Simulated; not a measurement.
**How far PBE and PBEsol part for BN, H interstitial (started 1.57 Å from the nearest host atom)**

Base system: an 8-atom supercell of BN in the zinc blende structure (space group F-43m, No. 216; a = 3.6241 Å) at its relaxed geometry.

(Cell as relaxed with PBE.)

Levels (PAW, earlier PAW set): PBE (420 eV, scalar-relativistic without spin-orbit coupling); PBEsol (420 eV, scalar-relativistic without spin-orbit coupling).

Each level relaxes its own structure.

Modification: one H atom is added in an open site, starting 1.57 Å from the nearest host atom, atoms relaxed at fixed cell, starting from a slightly rattled geometry.

```json
[
 {"quantity": "pressure", "PBE": "26.3 GPa", "PBEsol": "26.1 GPa"},
 {"quantity": "largest displacement of a host atom from its site in the perfect cell", "PBE": "0.03 Å", "PBEsol": "0.02 Å"}
]
```

PBE's pressure lies 0.26 GPa above PBEsol's. Neither level is exact; PBEsol is the comparison here, not a measurement.

Other magnetic orders, which the real material may have, were not ruled out. The cell is small, so the values are those of an ordered compound at a high defect concentration; dilute-limit values will differ. The mesh was chosen for an insulator and is coarse for the gapless case.
